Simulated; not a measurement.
We look at the energy change from cell B to cell A (net 1 Co added, other atoms rearranged, in a slab cell with one atom a plane). Reaction: cell B + Co (hcp) → cell A. Negative: the products are lower in energy.

Cell A: a stack of composition Co3Ir2Pt6 built on Pt (fcc, Fm-3m) (111), with 6 atoms on that crystal's sites, 11 atoms, hexagonal cell of 2.81 Å (6.8 Å²), symmetry P3m1, 21.5 Å thick under 16 Å of vacuum, in-plane vectors held at the crystal's, which may strain the added film; planes from bottom to top: Pt × 6 | Co × 3 | Ir × 2, its two faces unlike (dipole correction applied); spin state with PBE: parallel moments, net moment 5.7 μB a cell, k-point mesh 19×19×1.
```
Co3Ir2Pt6
1.0
    2.80863     0.00000     0.00000
    1.40432     2.43235     0.00000
    0.00000     0.00000    37.89720
Pt Co Ir
6 3 2
Cartesian
  0.00000   0.00000   8.10897
  1.40432   0.81078  10.41763
  2.80863   1.62156  12.69652
  0.00000   0.00000  14.98231
  1.40432   0.81078  17.28664
  2.80863   1.62156  19.62652
  0.00000   0.00000  21.69684
  1.40432   0.81078  23.54085
  2.80863   1.62156  25.41165
  0.00000   0.00000  27.44716
  1.40432   0.81078  29.60557
```

Cell B: a stack of composition Co2Ir2Pt6 built on Pt (fcc, Fm-3m) (111), with 6 atoms on that crystal's sites, 10 atoms, hexagonal cell of 2.81 Å (6.8 Å²), symmetry P3m1, 19.6 Å thick under 16 Å of vacuum, in-plane vectors held at the crystal's, which may strain the added film; planes from bottom to top: Pt × 6 | Co × 2 | Ir × 2, its two faces unlike (dipole correction applied); spin state with PBE: parallel moments, net moment 3.9 μB a cell, k-point mesh 19×19×1.
```xyz
10
Lattice="2.8086 0.0000 0.0000 1.4043 2.4323 0.0000 0.0000 0.0000 35.9236" Properties=species:S:1:pos:R:3 pbc="T T T"
Pt     0.0000     0.0000     8.0680
Pt     1.4043     0.8108    10.3771
Pt     2.8086     1.6216    12.6560
Pt     0.0000     0.0000    14.9419
Pt     1.4043     0.8108    17.2462
Pt     2.8086     1.6216    19.5865
Co     0.0000     0.0000    21.6568
Co     1.4043     0.8108    23.5059
Ir     2.8086     1.6216    25.5538
Ir     0.0000     0.0000    27.7109
```

Reference: Co (hcp, P6₃/mmc), 2 atoms in the cell; spin state with PBE: parallel moments, net moment 3.2 μB a cell, k-point mesh 30×30×16 on the run's own vectors. Conventional cell: a = 2.4934 Å, b = 2.4934 Å, c = 4.0369 Å, α = 90.00°, β = 90.00°, γ = 120.00°.

All numbers come from an electronic-structure code, plane waves with PAW, the program's default PAW set, cutoff 420 eV. The structures are at rest with PBE, within the held lattices. Neutral cells; Fermi-Dirac smearing of at most 0.10 eV in the solids, energies taken to zero width. A dispersion term (D3(BJ), or D4 for r2SCAN) was computed beside these levels and is taken off wherever the name lacks it. No zero-point or thermal terms. The structures are the rest points that the relaxations reached, not proven lowest. Spin-orbit coupling is left out. Spin states are those reached from the starting moments, not proven ground states. No correction for cell size. Cell A has symmetry P3m1 and got no random move, so less symmetric positions, which may lie lower, weren't tried. Cell B has symmetry P3m1 and got no random move, so less symmetric positions, which may lie lower, weren't tried.

Problem. Predict the value from PBE.

Solution. 0.32 eV, for cell B + Co (hcp) → cell A.
